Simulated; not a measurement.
Base system: VSi₂ (space group P6_422, No. 181).

```
VSi2
1.0
    4.56659     0.00000     0.00000
   -2.28329     3.95478     0.00000
    0.00000     0.00000     6.36638
V Si
3 6
Direct
  0.00000   0.50000   0.33333
  0.50000   0.00000   0.00000
  0.50000   0.50000   0.66667
  0.83717   0.67433   0.00000
  0.16283   0.83717   0.66667
  0.32567   0.16283   0.33333
  0.16283   0.32567   0.00000
  0.83717   0.16283   0.66667
  0.67433   0.83717   0.33333
```

Cartesian axes are those of the cell as printed.

Calculations: DFT with PBE, PAW potentials and a 420 eV plane-wave cutoff, without spin-orbit coupling, earlier PAW set.

Strains are applied to the cell and any free atomic positions relax; under biaxial strain the out-of-plane vector relaxes too.

One change was made to it. Results:

```tsv
quantity	base	after
volume per atom	12.78 Å³	12.17 Å³
pressure (mean of the normal stresses, compression positive)	0.0 GPa	9.1 GPa
```

Question: Name the change that was made.
A) tensor shear ε_xz = +3.99 %
B) biaxial strain −2.97 %, plane normal [001], relaxed out of plane
C) biaxial strain +0.93 %, plane normal [001], relaxed out of plane
D) uniaxial strain ε_xx = −1.14 %

Answer: B, biaxial strain −2.97 %, plane normal [001], relaxed out of plane. For comparison, the pressure in the other runs: tensor shear ε_xz = +3.99 % gives 0.6 GPa; biaxial strain +0.93 %, plane normal [001], relaxed out of plane gives -2.3 GPa; uniaxial strain ε_xx = −1.14 % gives 2.0 GPa.

Without a gap, meshes like the base's 12×12×8 leave anisotropic stresses uncertain by several tenths of a GPa, and small strain energies with them. Stability against distortions was not tested. Seeded moments were not kept for the base. All final runs are without spin polarisation. An odd electron count without spin: VSi2.
